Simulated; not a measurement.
Functionals compared on NH3 on monolayer 1H MoS2, one in a 3x3 cell, started at the site 'top S', in the program (plane waves, PAW). The structure was relaxed with PBE; the other rows are single points on it, each with its references at the same level. Cutoff 420 eV (500 eV for r2SCAN). All four functionals used the same 2x2x1 mesh.

Host crystal: monolayer 1H MoS2, with a band gap (PBE, scalar-relativistic without spin-orbit coupling).

Model: 31-atom slab, 2x2x1 mesh, Fermi-Dirac 0.01 eV, dipole correction, 1 atoms held, the rest relaxed; no symmetry held; no spin, no spin-orbit, no U, no dispersion correction. At the end no host atom lies within bonding distance: the molecule is practically unbound, so the near-zero energies say little about how the functionals differ for a bound molecule. Long-range dispersion, which these functionals lack, is what mainly holds a physisorbed molecule, so real binding should be stronger. In PBE it is, or lies within 0.03 eV of, the lowest of the starts that converged. These notes are the PBE run's. Adsorption energies are against NH3(g). A negative adsorption energy means that the adsorbate is more stable on the surface than in its reference.

```
functional  adsorption energy (eV)           rough cost of the single point
----------  ----------------------  ---------------------------------------
PBE                          -0.01                                        –
RPBE                          0.00  about 120 core-seconds (a rough figure)
r2SCAN                       -0.01            around 4 core-minutes (rough)
HSE06                         0.00             very roughly 90 core-minutes
```

The program is an electronic-structure code.
